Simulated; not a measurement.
**Smallest direct gap on the k points sampled of CsCaH₃ (Pm-3m, No. 221; start mp-644203) at several levels of theory**

No measured value is used here.

| level (code) | value (eV) |
|---|---|
| PBEsol+SOC | 2.83 |
| r²SCAN+SOC | 3.55 |
| HSE06+SOC | 4.20 |
| PBE0 | 4.98 |
| r²SCAN0 | 5.29 |
| G0W0@PBEsol | 5.32 ± 0.004 |

Computed values are for a static lattice. Levels without +SOC have no spin–orbit coupling; where heavier elements are present it shifts gaps, mostly down, and can invert bands.  A ± on a computed value is a rough bar: the spread of its extrapolation, a floor set from checks against published values, or a statistical error. Values are at the PBEsol cell. Cutoffs and k meshes differ between the levels. The program's density-functional and Hartree–Fock values are scalar-relativistic unless marked +SOC, with PAW data made under PBE.

A start named mp-… is a Materials Project structure, which can be a computed phase never made.

The program is a code for electronic structure.
